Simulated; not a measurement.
An H-capped diamond nanowire along [100], 25 atoms a period besides the caps, relaxed period 3.670 Å, atoms relaxed at each strain.

```
strain  energy (meV a period)  axial force (nN)
------  ---------------------  ----------------
-0.015                  +70.7             -4.12
+0.015                  +67.9             +3.95
```

The numbers are results of PBE (plane waves to 420 eV, PAW), not measurements. Mesh 1×1×10. No spin polarisation. Periodic along z alone, with about 11 Å of vacuum beside it. An idealised model, cut from the bulk lattice. Symmetry and one short period hold its shape; lower forms weren't sought. Buckling under compression is shut out by symmetry and the short period. Energies are free energies at a Fermi–Dirac width of 0.02 eV, from the unstrained cell.

Largest distance between nuclei across the axis 8.5 Å.

Task: Work out the axial stiffness dF/dε in two ways, and what it means for a modulus.

Result: From the forces: (+3.95 − (-4.12))/0.030 = 269 nN. From the energies: (E₊ + E₋)/(ε² c) = 0.1386 eV/(0.015² × 3.670 Å) = 167.8 eV/Å = 269 nN. The two agree to within 1 %. A modulus needs an area, which is a convention at this size: a disc as wide as the nuclei (8.5 Å) gives 474 GPa, one 2.5 Å wider 283 GPa.
